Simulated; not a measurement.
Consider BP in the zinc blende structure (space group F-43m, No. 216; a = 4.520 Å). Axes: x, y, z lie along the cube axes.

Calculations: PBEsol, without spin-orbit coupling.

For the base:

| Quantity | Result |
|---|---|
| Valley order | a point along ⟨100⟩, about 1.2 Å⁻¹ from Γ 1.11 eV |
| Valence-band top at Γ | 0.00, 0.00, 0.00 eV |

The change: a pure shear with ε_xy = ε_yx = 0.0029; the atoms relax in the strained cell.

### Question
How does this affect the energy relative to the base?

### Answer
The energy is nearly the same.

### Question
How does this affect the valley order?

### Answer
The valley order (the lowest conduction-band minima on the path, energy above the VBM, named in the base's zone) becomes a point along [001], about 1.2 Å⁻¹ from Γ 1.10 eV; a point along [010], about 1.2 Å⁻¹ from Γ 1.10 eV (base: a point along ⟨100⟩, about 1.2 Å⁻¹ from Γ 1.11 eV).

### Question
How does this affect the stress?

### Answer
The stress (xx, yy, zz, yz, xz, xy; compression positive) is (0.00, 0.00, -0.01, 0.00, 0.00, -1.09) GPa.

### Question
How does this affect the valence-band top at Γ?

### Answer
The valence-band top at Γ (three highest levels, from the VBM) becomes 0.00, -0.03, -0.05 eV (base: 0.00, 0.00, 0.00 eV).

The levels and masses belong to the bands next to the band gap. No phonon test of stability was made.
